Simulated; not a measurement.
## By hand: reaction energy

Consider the reaction energy. Reaction: 1/3 Ga2O3 (C2/m) + 1/2 Sn (white tin) → 1/2 SnO2 (rutile) + 2/3 Ga (Cmce). The sign is products less reactants.

SnO2 (rutile, P4₂/mnm), 6 atoms in the cell. Conventional cell: a = 4.8272 Å, b = 4.8272 Å, c = 3.2382 Å, α = 90.00°, β = 90.00°, γ = 90.00°.

Ga2O3 (C2/m), 10 atoms in the cell. Conventional cell: a = 12.4549 Å, b = 3.0832 Å, c = 5.8773 Å, α = γ = 90.00°, β = 103.70°.

The program with PAW potentials; structures come from PBE relaxations, nuclei static, no net charge. The program runs with its default PAW set. Other levels take these structures, unless marked own geometry. A dispersion term (D3(BJ), or D4 for r2SCAN) was computed beside these levels and is taken off wherever the name lacks it. Spin-orbit coupling is left out.

Total energies of the cells in eV, at zero smearing width. They compare only within one column; the weights balance every element.

```csv
cell,atoms,weight,PBE,r2SCAN (own geometry)
SnO2 (rutile),6,+3/2,-14317.96937,-14352.42783
Ga (Cmce),4,+1,-15132.08234,-15161.07351
Ga2O3 (C2/m),10,−1,-18540.11910,-18577.84239
Sn (white tin),2,−3/2,-12048.34329,-12077.03122
```

PBE: 3/2 × (-14317.96937) + (-15132.08234) − (-18540.11910) − 3/2 × (-12048.34329) = 3.598 eV; dividing by 6 gives 0.60 eV.

r2SCAN (own geometry): 3/2 × (-14352.42783) + (-15161.07351) − (-18577.84239) − 3/2 × (-12077.03122) = 3.674 eV; dividing by 6 gives 0.61 eV.

What follows from the PBE value: Per mole of the reaction as written, 0.600 eV × 96.485 = 57.9 kJ.
